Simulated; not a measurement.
Start of a relaxation of Cd(Se,Te) alloy cell Cd4Se3Te (zinc blende start), prepared with a machine-learned potential:

```xyz
16
Lattice="-0.0008 6.3123 6.3125 6.3117 0.0000 6.3117 6.3125 6.3123 -0.0008" Properties=species:S:1:pos:R:3 pbc="T T T"
Cd     0.0000    -0.1517     0.0000
Cd     3.2405     3.2255    -0.0847
Cd     3.1558    -0.1517     3.1558
Cd     6.3964     3.2255     3.0711
Cd    -0.0847     3.2255     3.2405
Cd     3.1558     6.3280     3.1558
Cd     3.0711     3.2255     6.3964
Cd     6.3117     6.3280     6.3117
Te     1.5779     1.6099     1.5779
Se     4.7004     4.7332     1.6112
Te     4.7338     1.6099     4.7338
Se     7.8563     4.7332     4.7671
Se     1.6112     4.7332     4.7004
Se     4.7338     7.8577     4.7338
Se     4.7671     4.7332     7.8563
Se     7.8896     7.8577     7.8896
```

Level of theory: PBE (plane waves to 420 eV, PAW). Spin–orbit coupling is left out. Its k-point mesh 4×4×4, Fermi–Dirac width 0.01 eV.

Held fixed: nothing of the cell; free forces relaxed under 0.03 eV/Å.

**Question.** What does it relax into, and how much energy is released?

**Answer.** The energy falls by 0.039 eV, and the end has space group Amm2, which the start had and the run cannot lower.

```xyz
16
Lattice="0.0026 6.2996 6.3058 6.3084 0.0000 6.3084 6.3058 6.2996 0.0026" Properties=species:S:1:pos:R:3 pbc="T T T"
Cd     0.0000    -0.1225     0.0000
Cd     3.2136     3.2047    -0.0595
Cd     3.1542    -0.1225     3.1542
Cd     6.3678     3.2047     3.0947
Cd    -0.0595     3.2047     3.2136
Cd     3.1542     6.3136     3.1542
Cd     3.0947     3.2047     6.3678
Cd     6.3084     6.3136     6.3084
Te     1.5771     1.5845     1.5771
Se     4.7178     4.7218     1.5905
Te     4.7313     1.5845     4.7313
Se     7.8720     4.7218     4.7447
Se     1.5905     4.7218     4.7178
Se     4.7313     7.8691     4.7313
Se     4.7447     4.7218     7.8720
Se     7.8854     7.8691     7.8854
```
